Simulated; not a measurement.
The parent structure is MgSe in the rock salt structure (space group Fm-3m, No. 225; a = 5.4722 Å). Axes: x, y, z lie along the cube axes.

Method: r2SCAN (plane waves to 500 eV, PAW, spin-orbit coupling left out).

Base values:

The band gap comes out as 2.48 eV.

Modification: biaxial strain +4.98 %, plane normal [001], relaxed out of plane (Cartesian); in-plane vectors clamped, the third vector and the atoms free.

Question: What happens to the in-plane stress?

Answer: The mean in-plane stress (compression positive) comes out as -5.0 GPa.

Question: Predict the new band gap.

Answer: The band gap drops by 0.39 eV (2.48 eV → 2.09 eV).

Question: What does the calculation give for the ratio −ε⊥/ε∥ after the change?

Answer: The ratio −ε⊥/ε∥ is 0.54.

Gaps are Kohn–Sham eigenvalue differences; semilocal functionals usually give less than the measured gap. Whether these cells are dynamically stable was not tested.

The program is a quantum-chemistry and plane-wave code.
